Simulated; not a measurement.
**Short convergence ladders for a (001) slab of BN (cut from a parent of space group no. 194; 8 atoms in the cell)**

```
CELL_PARAMETERS angstrom
      2.49148     0.00000     0.00000
     -1.24574     2.15768     0.00000
      0.00000     0.00000    23.94009
ATOMIC_POSITIONS crystal
  B  0.66667 0.33333 0.29240
  B  0.33333 0.66667 0.43080
  N  0.33333 0.66667 0.29240
  N  0.66667 0.33333 0.43080
  B  0.66667 0.33333 0.56920
  B  0.33333 0.66667 0.70760
  N  0.33333 0.66667 0.56920
  N  0.66667 0.33333 0.70760
```

Base method: PBE (plane waves, PAW).

Base settings: basis.ecutwfc = 420 eV; kpoints.mp_grid.grid = 10 10 1; hamiltonian.xc = pbe; hamiltonian.pseudopotentials = {kind: paw} (the program's default PAW files); scf.occupations.method = fermi_dirac; scf.occupations.width = 0.01 eV.

The count of work is k-points × plane waves × bands × iterations; it is no time. 

**The vacuum**

The mesh stays at the base's, so the ladder's end is converged at best in this setting alone.

Only quantities that move along the ladder and can be compared are tabulated.

| vacuum between outermost atoms (Å) | free energy less the last step's (meV/atom) | largest difference of a force vector from the last step's (eV/Å) | count of work / last |
|---|---|---|---|
| 3.0 | 10.35 | 0.195 | 0.32 |
| 4.0 | -0.20 | 0.005 | 0.35 |
| 5.0 | -0.15 | 0.002 | 0.36 |
| 6.0 | -0.07 | 0.001 | 0.40 |
| 7.0 | -0.04 | 0.000 | 0.42 |
| 8.0 | 0.06 | 0.000 | 0.45 |
| 10.0 | -0.02 | 0.000 | 0.58 |
| 12.0 | -0.01 | 0.000 | 0.64 |
| 14.0 | 0.03 | 0.000 | 0.70 |
| 17.0 | 0.03 | 0.000 | 0.78 |
| 20.0 | 0.01 | 0.000 | 0.74 |
| 25.0 | 0.01 | 0.000 | 1.0 |
| 30.0 | 0.00 | 0.000 | 1.0 |

Smallest vacuum between outermost atoms (Å) that holds the forces within 0.01 eV/Å of the last step, with all finer ones: 4.0, at 0.35 of the last step's count of work; the step before is off by 0.19 eV/Å.

Smallest vacuum between outermost atoms (Å) that holds the free energy within 5 meV/atom of the last step, with all finer ones: 4.0, at 0.35 of the last step's count of work; the step before is off by 10 meV/atom.

**The k-point mesh**

Only quantities that move along the ladder and can be compared are tabulated.

| kpoints.mp_grid.grid | free energy less the last step's (meV/atom) | count of work / last |
|---|---|---|
| 3 3 1 | 49.15 | 0.037 |
| 4 4 1 | 9.05 | 0.057 |
| 5 5 1 | 3.58 | 0.062 |
| 6 6 1 | 0.20 | 0.087 |
| 7 7 1 | 0.13 | 0.10 |
| 8 8 1 | 0.03 | 0.12 |
| 9 9 1 | 0.01 | 0.15 |
| 10 10 1 | 0.01 | 0.17 |
| 11 11 1 | 0.02 | 0.20 |
| 13 13 1 | 0.00 | 0.26 |
| 15 15 1 | 0.00 | 0.34 |
| 18 18 1 | 0.01 | 0.46 |
| 21 21 1 | -0.01 | 0.60 |
| 24 24 1 | 0.00 | 0.76 |
| 28 28 1 | 0.00 | 1.0 |

Coarsest kpoints.mp_grid.grid that holds the free energy within 0.5 meV/atom of the last step, with all finer ones: 6 6 1, at 0.087 of the last step's count of work; the step before is off by 3.6 meV/atom.

**The plane-wave cutoff**

The mesh stays at the base's, so the ladder's end is converged at best in this setting alone.

Only quantities that move along the ladder and can be compared are tabulated.

| basis.ecutwfc | free energy less the last step's (meV/atom) | largest difference of a force vector from the last step's (eV/Å) | count of work / last |
|---|---|---|---|
| 210 eV | 1765.01 | 0.044 | 0.12 |
| 250 eV | 636.78 | 0.019 | 0.17 |
| 295 eV | 180.17 | 0.002 | 0.22 |
| 355 eV | 30.21 | 0.000 | 0.24 |
| 420 eV | 3.50 | 0.001 | 0.30 |
| 505 eV | 0.66 | 0.000 | 0.47 |
| 630 eV | 0.26 | 0.000 | 0.65 |
| 840 eV | 0.00 | 0.000 | 1.0 |

Coarsest basis.ecutwfc that holds the forces within 0.005 eV/Å of the last step, with all finer ones: 295 eV, at 0.22 of the last step's count of work; the step before is off by 0.019 eV/Å.

Coarsest basis.ecutwfc that holds the free energy within 5 meV/atom of the last step, with all finer ones: 420 eV, at 0.30 of the last step's count of work; the step before is off by 30 meV/atom.

On the base run: the starting cell has typed, rounded lattice constants, without a prior relaxation at this level. The slab is cut from that crystal, and its faces are unrelaxed. Its lattice was rescaled by up to half a per cent. Spin polarisation is off, which suits this slab: the cut runs between the flat BN layers and breaks no covalent bonds.

Left out of this page: 1 run of the series outside the window shown, repeating another row's setting, or not comparable.

Keys are those of the program.
